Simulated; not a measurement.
A computed series for Ta2N: element substitutions

The reference is Ta₂N in the anti-CdI2 type structure (space group P-3m1, No. 164; a = 3.0667 Å, c = 4.8845 Å).

Each row replaces one element on all its sites; cell and atoms are relaxed.

The values are results of r2SCAN+rVV10, no spin-orbit coupling, not measurements.

```tsv
change	density	c/a ratio	shortest interatomic distance
base	15.69 g/cm³	1.593	2.171 Å
N → P	…	…	…
N → Br	12.03 g/cm³	1.934	2.647 Å
Ta → Gd	8.45 g/cm³	1.673	2.453 Å
```

Problem. Complete the table.

Solution. 
- N → P, density: 12.83 g/cm³
- N → P, c/a ratio: 1.511
- N → P, shortest interatomic distance: 2.437 Å

The magnetic state is the one reached from the starting moments; the real material's order can differ, and small cells can't hold many antiferromagnetic ones. The state of the 4f shell was not checked for lower solutions. No phonon test of stability was made. As relaxed here, Ta2P, Ta2Br and Gd2N are hypothetical phases, not in the database extracts checked. No Hubbard U is applied, and correlation can decide whether such a compound is a metal. Spin-polarised in the final run: Gd2N; the other runs are not. An odd electron count without spin: Ta2P, Ta2N and Ta2Br. Ta2Br changed shape or symmetry markedly on relaxing and may have left the parent's structure type. Ta2Br has a high density of states at the Fermi level and may be magnetic at this level.
